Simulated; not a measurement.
**SiC: energy against strain**

SiC (zinc blende, F-43m, 10.502 Å³/atom at rest) under an equal strain ε in the (001) plane with the normal axis free, as in a coherent film. PBE in a plane-wave DFT program (PAW, default set), 420 eV, 13×13×13 Γ-centred mesh, Fermi-Dirac smearing 0.05 eV; ions are relaxed within the symmetry of each cell.

Here s stands for strain and y for E less E0.

```
strain (%)  E less E0 (meV/atom)
----------  --------------------
-1.50                       6.48
-1.00                       2.85
-0.50                       0.71
0.00                        0.00
0.50                        0.69
1.00                        2.74
1.50                        6.10
3.00                           ?
```

Question: Fit y against s with a parabola, and predict the withheld value at s = 3.00.

Answer: Least squares gives y = 0.000 - 0.0986·s + 2.7952·s². Residuals (row less fit): 0.043, -0.044, -0.038, 0.000, 0.040, 0.043, -0.041; standard error 0.051 (degrees of freedom: 4). Twice the quadratic coefficient over the volume, 2 × 2.7952 meV × 10⁴ × 0.1602 / 10.502 Å³, is twice the biaxial elastic modulus of this plane = 853 ± 7 GPa. At the withheld row, y = 0.000 - 0.0986 × 3.0 + 2.7952 × 3.0² = 24.861 meV/atom. The calculation gives 23.66 meV/atom, 1.201 meV/atom below the prediction (5.1 % of the range of y in the table). The row lies outside the fitted rows, so this is an extrapolation. From the scatter of the fitted rows alone, a prediction at this place has a standard error of 0.195 meV/atom, so the miss is 6.2 times that.

One order more, fitted to all 13 runs of the series, follows each within 0.01, so the miss is the next term of a smooth law. Rows are the converged runs of the series near zero and its far end; series whose fitted rows scatter by over a few per cent of the range, as at a crossing or softening among them, aren't shown in this form. Most that stay on the fit to the last digits aren't either.
